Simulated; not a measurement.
Defect calculation: Ca interstitial in wurtzite AlN

Level of theory: PBE, PAW (plane waves to 420 eV). Cell: 96 sites, 3×2×2 repeats of a cell of 8 atoms; final energies on a 2×2×2 shifted mesh. Site at the start: void with 3N nearest. Charged cells carry a point-charge image correction with potential alignment at far atoms. Dielectric constants: PBE linear response of the host. Host gap at this level: 4.03 eV. These values are not converged in cell size to better than tenths of an eV. Levels are measured in PBE's own, too narrow, gap. Spin–orbit coupling is left out. Each state is the lowest found from its start.

The name describes the start; the neighbours show where the atoms ended. The +2 state ended in another structure than +1 and 0 and wasn't tried in theirs, so it could lie lower, which would raise ε(+2/+1).

Charges with a result: +2, +1, 0. Others weren't obtained, and one of them could lie lower, also by skipping a charge.

```csv
charge,moment (μB),largest move off a lattice site (Å),neighbours of the last Ca atom of the defect at the end (Å),image correction with alignment (eV)
+2,not spin-polarised,0.36,"N 2.12, N 2.13, N 2.13",1.38
+1,1.0,0.99,"N 2.14, N 2.33, N 2.33, N 2.35, N 2.35, Al 2.40",0.50
0,not spin-polarised,0.91,"N 2.15, N 2.31, N 2.31, N 2.39, Al 2.39, N 2.39",0.00
```

Transition levels above the valence-band maximum: ε(+2/+1) = 2.38 eV; ε(+1/0) = 3.63 eV. On the lower envelope of the bound states, inside the gap: (+2/+1) at 2.38 eV; (+1/0) at 3.63 eV.

Flagged in the runs: a host whose relaxation on this sampling wasn't shown to rest, a strain field that reaches the edge of the cell.
